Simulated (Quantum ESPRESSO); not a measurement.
# Convergence study of the k-point mesh for ZnS (R3m, 2 atoms in the cell)

```xyz
2
Lattice="1.9223 -1.1098 3.1391 0.0000 2.2197 3.1391 -1.9223 -1.1098 3.1391" Properties=species:S:1:pos:R:3 pbc="T T T"
Zn     0.0000     0.0000     0.0500
S      0.0000     0.0000     2.3543
```

Method: PBE, GBRV 1.5 ultrasoft (PBE) pseudopotentials (plane waves; Quantum ESPRESSO).

Base settings: ecutwfc = 50 Ry; ecutrho = 250 Ry; occupations = smearing; smearing = fermi-dirac; degauss = 0.00147 Ry; potentials = {Zn: zn_pbe_v1.uspp.F.UPF, S: s_pbe_v1.4.uspp.F.UPF}; K_POINTS = automatic 6 6 6 0 0 0; conv_thr = 1e-10 Ry; mixing_beta = 0.7.

The second cell is the first with its lattice scaled by 0.98.

Only quantities that move along the ladder and can be compared are tabulated.

The count of work is k-points × plane waves × bands × iterations; it is no time. Core times come from one kind of shared machine, to one figure; runs under 30 s give none.

The starting cell has typed, rounded lattice constants, without a prior relaxation at this level. Its lattice was rescaled by up to half a per cent. One atom was moved a little off its site on purpose.

```tsv
K_POINTS	free energy less the last step's (meV/atom)	energy of the compressed cell less the first (meV/atom)	pressure (GPa)	largest difference of a force vector from the last step's (eV/Å)	gap on the mesh (eV)	count of work / last	core time / last (rough)
automatic 2 2 2 0 0 0	615.85	64.58	5.64	0.008	1.876	0.0039	–
automatic 3 3 3 0 0 0	106.39	30.37	1.32	0.001	1.968	0.0058	–
automatic 4 4 4 0 0 0	22.65	22.96	0.43	0.000	1.992	0.014	–
automatic 5 5 5 0 0 0	5.57	21.20	0.22	0.000	1.999	0.021	–
automatic 6 6 6 0 0 0	1.55	20.64	0.16	0.000	2.001	0.028	–
automatic 7 7 7 0 0 0	0.47	20.57	0.14	0.000	2.002	0.038	0.06
automatic 8 8 8 0 0 0	0.13	20.57	0.15	0.000	2.002	0.070	0.08
automatic 9 9 9 0 0 0	0.03	20.58	0.15	0.000	2.002	0.092	0.09
automatic 10 10 10 0 0 0	0.01	20.56	0.14	0.000	2.002	0.10	0.1
automatic 11 11 11 0 0 0	0.02	20.54	0.14	0.000	2.002	0.13	0.1
automatic 14 14 14 0 0 0	0.00	20.54	0.14	0.000	2.002	0.25	0.2
automatic 17 17 17 0 0 0	0.00	20.54	0.14	0.000	2.002	0.42	0.4
automatic 18 18 18 0 0 0	0.00	20.55	0.14	0.000	2.002	0.50	0.4
automatic 23 23 23 0 0 0	0.00	20.54	0.14	0.000	2.002	1.0	1
```

Coarsest K_POINTS that holds the forces within 0.005 eV/Å of the last step, with all finer ones: automatic 3 3 3 0 0 0, at 0.0058 of the last step's count of work; the step before is off by 0.008 eV/Å.

Coarsest K_POINTS that holds the free energy within 2 meV/atom of the last step, with all finer ones: automatic 6 6 6 0 0 0, at 0.028 of the last step's count of work; the step before is off by 5.6 meV/atom.

The energy difference between the two cells stays within 1 meV/atom of the last step's from automatic 5 5 5 0 0 0 on, the total only from automatic 7 7 7 0 0 0 on: much of the error is common to both cells and cancels.
